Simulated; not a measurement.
Base system: InP in the zinc blende structure (space group F-43m, No. 216; a = 5.907 Å).

The other end (x = 1) is AlP in the zinc blende structure (space group F-43m, No. 216): 20.56 Å³/atom, gap 1.93 eV.

Method: DFT with r2SCAN, PAW potentials and a 500 eV plane-wave cutoff, no spin-orbit coupling.

Perturbation: a fraction x = 0.75 of the In sites is given to Al, ordered in a cell of 8 atoms (starting symmetry P-4m2) and fully relaxed.

Starting cell:

```xyz
8
Lattice="0.0000 -2.7960 -2.7960 0.0000 -2.7960 2.7960 -11.1841 0.0000 0.0000" Properties=species:S:1:pos:R:3 pbc="T T T"
P     -6.9901    -1.3980    -1.3980
P     -4.1941    -1.3980     1.3980
P     -1.3980    -1.3980    -1.3980
P     -9.7861    -1.3980     1.3980
Al     0.0000     0.0000     0.0000
Al    -8.3881    -2.7960     0.0000
Al    -5.5921     0.0000     0.0000
In    -2.7960    -2.7960     0.0000
```

Question: What happens to the deviation of the volume from the linear?

Answer: The deviation of the volume from the linear (Vegard-type) interpolation comes out as -0.6 %.

Question: What does the calculation give for the mixing energy after the change?

Answer: The mixing energy is +13 meV/atom.

These are small ordered cells, not random alloys; other orderings at the same x differ. Whether these cells are dynamically stable was not tested.
